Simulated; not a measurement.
Element substitutions in GaSb

Take GaSb in the zinc blende structure (space group F-43m, No. 216; a = 6.214 Å) as the base.

Each row replaces one element on all its sites; cell and atoms are relaxed.

All numbers come from PBE, PAW, 420 eV (scalar-relativistic without spin-orbit coupling), earlier PAW set.

Only one of these has a band gap. Which?
(A) Ga → Zn
(B) Sb → Mo
(C) Sb → As

C, Sb → As. Computed: Sb → Mo: zero; Sb → As: 0.16 eV; Ga → Zn: zero

With Sb present, leaving out spin-orbit coupling can change the band edges. Whether these cells are dynamically stable was not tested. As relaxed here, GaMo and ZnSb are hypothetical phases, not in the database extracts checked. The final runs are not spin-polarised. An odd electron count without spin: GaMo and ZnSb. GaMo has a high density of states at the Fermi level and may be magnetic at this level. A zero or small gap of GaSb and GaAs can be the functional's error rather than a property of the material.
